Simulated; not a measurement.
# How far PBE and r2SCAN part for VBiO4, isotropic strain +5.16 %

Take VBiO$_{4}$ (space group I4_1/a, No. 88; a = 5.1663 Å, c = 11.7794 Å) as the base.

(Cell as relaxed with PBE. This is the tetragonal scheelite form, known at high temperature; at room temperature the stable form is a monoclinic distortion of it.)

Levels (PAW): PBE (420 eV, no spin-orbit coupling); r2SCAN (500 eV, scalar-relativistic without spin-orbit coupling).

Each level relaxes its own structure.

| base | PBE | r2SCAN |
|---|---|---|
| volume per atom | 13.10 Å³ | 12.70 Å³ |
| lattice parameter a | 516.6 pm | 512.1 pm |
| band gap | 2.25 eV | 2.46 eV |

It is then changed as follows: an isotropic linear strain of +5.16 %, atoms relaxed at fixed cell.

```json
[
 {"quantity": "band gap", "PBE": "2.36 eV", "r2SCAN": "2.72 eV"},
 {"quantity": "shift of the gap caused by the change", "PBE": "+0.12 eV", "r2SCAN": "+0.26 eV"},
 {"quantity": "energy relative to the base (free energy F)", "PBE": "+101 meV/atom", "r2SCAN": "+112 meV/atom"},
 {"quantity": "pressure (mean of the normal stresses, compression positive)", "PBE": "-13.01 GPa", "r2SCAN": "-14.93 GPa"}
]
```

PBE's band gap lies 0.354 eV below r2SCAN's; PBE's shift of the gap caused by the change lies 0.14 eV below r2SCAN's; PBE's energy relative to the base lies 11 meV/atom below r2SCAN's; PBE's pressure lies 1.92 GPa above r2SCAN's. Neither level is exact; r2SCAN is the comparison here, not a measurement.

Spin-orbit coupling, missing from the scalar runs, can matter with Bi. No phonon test of stability was made. Starting moments on V died away for the base, as expected of closed-shell V⁵⁺ (d⁰). All final runs are without spin polarisation.
